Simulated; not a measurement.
Starting geometry of a relaxation of a model of amorphous Si$_{24}$O$_{47}$H$_{2}$, as a relaxation without the moments of this run left it. It is a model cell: composition and starting density were chosen by hand, and all elements were melted together. Formal charges leave 4 electrons over.

```xyz
73
Lattice="10.2764 0.0000 0.0000 0.0000 10.2764 0.0000 0.0000 0.0000 10.2764" Properties=species:S:1:pos:R:3 pbc="T T T"
Si     2.2425     6.9976     2.4638
Si     3.0004     7.7296     9.9375
Si     4.1918     2.7125     2.1139
Si     2.1727     6.9995     6.1050
Si     4.3031     0.4446     6.0099
Si     9.2759     6.6844     2.3880
Si     9.0200     0.0029     5.0041
Si     0.5899     7.4764     8.5943
Si     6.4697     4.8561     5.4657
Si    10.1610     2.5032     8.6367
Si     4.0371     4.6074     3.5198
Si     7.5335     5.6390     0.2127
Si     1.2393     1.5148     5.9212
Si     6.9019     2.0465     6.2441
Si     9.5372     7.1246     5.2056
Si     6.5088     7.7889     2.0620
Si     7.5747     6.7095     7.5062
Si     2.6242     2.6647     9.6538
Si     4.3134     0.1299     9.0294
Si     6.0808     0.5199     1.1173
Si     7.8945     3.1018     8.8954
Si     4.1664     8.2931     4.1549
Si     2.5643     5.4224     8.3224
Si     8.9925     1.2622     2.1275
O      7.8185     6.4258     9.0846
O      7.2108     4.0718    10.0401
O      5.4852     7.6034     3.3806
O      0.8907     6.9779     5.0778
O      3.3855     3.0537     3.5532
O      4.6033     9.7440     4.7360
O      1.0656     5.8385     8.8511
O      2.5302     5.5000     6.6830
O      6.8109     2.5843     7.7923
O      1.1433     2.8835     5.0635
O      8.5601     0.4349     3.5084
O      4.9862     4.1829     2.2153
O      3.5979     7.4855     5.4606
O      8.8295     1.7834     9.3360
O      3.9385     9.0523     9.8357
O      8.8518     5.6170     1.2142
O      4.9840     4.9435     4.8128
O      9.0276     6.1847     3.9403
O      3.0709     6.9256     1.0753
O      8.9586     8.6492     5.1056
O      5.6084     0.7318     9.8366
O      8.1493     7.9042     2.2868
O      6.9927     8.1945     7.2304
O      4.6466    10.0088     7.4667
O      2.8384     5.6863     3.3068
O      2.7740     0.9579     5.9993
O      1.6214     7.9620     7.3015
O      6.5090     5.5502     6.9331
O      9.2326     3.8235     8.1891
O      7.5408     1.1674     1.3251
O      6.3683     6.4920     1.0326
O      6.0456     9.2107     1.4418
O      1.4522     8.2532     9.8082
O      5.3848     1.6475     5.8275
O      3.5771     6.6077     8.8739
O      0.6275     1.7838     7.4062
O      0.3042     0.3436     5.2838
O      2.8429     8.3595     3.1760
O      3.1003     3.9460     8.7641
O      0.6091     7.0318     2.2514
O      8.9254     6.5002     6.5900
O      3.1529     1.2720     8.9955
O      5.0482     1.3457     2.1093
O      3.1567     2.7453     0.8953
O      7.1991     3.4107     5.3293
O      1.0068     2.7143     9.7838
O      8.0111     0.8698     6.0096
H      6.0947     8.4629     7.4897
H      1.8543     2.9784     4.3904
```

All values below come from PBE, scalar-relativistic without spin-orbit coupling (plane waves to 420 eV, PAW). Sampling: the zone centre alone; Fermi-Dirac width 0.01 eV; collinear spin, started from moments on atoms (at the end a net moment of 0.0 μB, with unpaired spins of both signs, a broken-symmetry state; no other order was tried). The cell is held.

Cut-offs for bonds: Si-Si 2.60 Å, Si-O 1.90 Å, Si-H 1.70 Å, O-O 1.58 Å, O-H 1.16 Å, H-H 0.90 Å. Two cations that share two anions don't count as bonded, nor two that share one unless they lie closer than Si-Si 2.38 Å.

Q: What does the relaxation do?

A: The energy falls by 4 meV/atom in 16 steps, and the largest force component goes from 0.98 to 0.016 eV/Å. The calculation finished and met its thresholds. Stress components of up to 2.0 GPa stay. Mean coordination at one set of cut-offs (metal atoms count anions alone where O, N, F or Cl are present): Si 3.83 to 3.83, O 2.00 to 2.00, H 1.00 to 1.00.

Q: How do the atoms move (Å, apart from the cell's own change and a common shift)?

A: 
```
atom     dx     dy     dz
----  -----  -----  -----
Si24  -0.17   0.28   0.10
O34    0.05   0.07   0.21
O54   -0.12   0.17   0.04
O63   -0.12  -0.10  -0.14
O65    0.14   0.14   0.06
O41   -0.10  -0.10   0.12
O60   -0.04  -0.16   0.07
Si9    0.04   0.04  -0.16
O52    0.14  -0.02  -0.10
O28    0.05   0.14  -0.03
O68    0.04   0.13  -0.07
O67   -0.14  -0.04  -0.03
H73   -0.03   0.05   0.13
O61   -0.05   0.09  -0.09
Si8    0.12  -0.03   0.00
O59   -0.03  -0.11   0.01
O29   -0.11  -0.02  -0.03
O39    0.05  -0.10  -0.03
Si2    0.06  -0.09   0.03
O66   -0.03  -0.09   0.06
O70   -0.02  -0.10   0.04
O50   -0.04  -0.10   0.01
Si10  -0.03  -0.09   0.03
Si23  -0.03  -0.07  -0.07
Si11  -0.03  -0.04   0.08
O36    0.00  -0.03   0.09
O57    0.05  -0.08   0.03
O35   -0.07   0.05  -0.03
Si15   0.04   0.08  -0.01
O25    0.08   0.01  -0.03
O42    0.08   0.04   0.02
O43    0.05  -0.06   0.03
Si7   -0.05   0.06  -0.04
O31   -0.04  -0.03  -0.07
O58   -0.06   0.02   0.04
O53    0.04  -0.07   0.00
H72    0.00  -0.05  -0.05
O44   -0.01   0.06  -0.04
O38   -0.05  -0.03   0.03
O55    0.04   0.04  -0.04
O32   -0.03   0.03  -0.05
O56    0.06   0.03   0.02
Si18  -0.03  -0.05  -0.02
Si17   0.05  -0.01  -0.04
Si4    0.03   0.05  -0.03
O37    0.04   0.05   0.01
O69   -0.02  -0.03  -0.05
Si12   0.05   0.03  -0.02
Si19   0.01  -0.06   0.00
O49   -0.01  -0.01   0.06
Si20  -0.05   0.03   0.01
Si13  -0.02  -0.02   0.05
O71   -0.06   0.01  -0.01
Si14  -0.04   0.04  -0.01
Si3   -0.05   0.02   0.00
O26    0.03   0.04  -0.02
Si22   0.04   0.02  -0.01
O62    0.04  -0.01  -0.01
Si1    0.03  -0.02   0.03
Si16   0.04   0.02   0.00
O64    0.04   0.00  -0.02
O30    0.03   0.02  -0.02
O48   -0.02  -0.04  -0.01
Si6    0.04   0.01   0.01
O40    0.03   0.02   0.00
O46    0.04   0.00   0.01
O27    0.03   0.01  -0.01
O45   -0.01  -0.03  -0.01
O51    0.02   0.02   0.01
O33   -0.01   0.02  -0.01
O47    0.02  -0.01   0.01
Si5   -0.01  -0.01   0.00
Si21   0.00   0.00  -0.01
```
